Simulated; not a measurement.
The reference is MgTe in the wurtzite structure (space group P6_3mc, No. 186; a = 4.608 Å, c = 7.501 Å). Axes: x lies along a and z along c of the hexagonal cell.

One thing is altered: biaxial strain −1.65 %, plane normal [001], relaxed out of plane (Cartesian); in-plane vectors clamped, the third vector and the atoms free.

Levels (PAW): PBE (420 eV, no spin-orbit coupling); PBE+SOC (420 eV, with spin-orbit coupling).

The geometry is relaxed with PBE.

- PBE valence-band top at Γ = 0.00, 0.00, -0.18 eV
- PBE pressure = 0.68 GPa
- PBE electron mass = 0.15 mₑ out of plane, 0.18 mₑ in plane (at Γ)

Question: What does PBE+SOC give at this geometry for the hole mass, valence-band top at Γ, pressure and electron mass?

Answer: The hole mass comes out as 2.1 mₑ out of plane, 0.28 mₑ in plane (at Γ); the valence-band top at Γ (three highest Kramers pairs, from the VBM, ranked by energy, so the third need not be the same band at both levels, nor the spin-orbit split-off band) goes from 0.00, 0.00, -0.18 eV to 0.00, -0.12, -0.46 eV; the pressure hardly moves (0.68 GPa against 0.70 GPa); the electron mass stays 0.15 mₑ out of plane, 0.18 mₑ in plane (at Γ).

Single points use the geometry relaxed with PBE. The spin-orbit shifts are approximate. With Te present, leaving out spin-orbit coupling can change the band edges. The levels and masses belong to the bands next to the band gap. Masses are band curvatures over ±0.01 Å⁻¹ around the edge. No phonon test of stability was made.
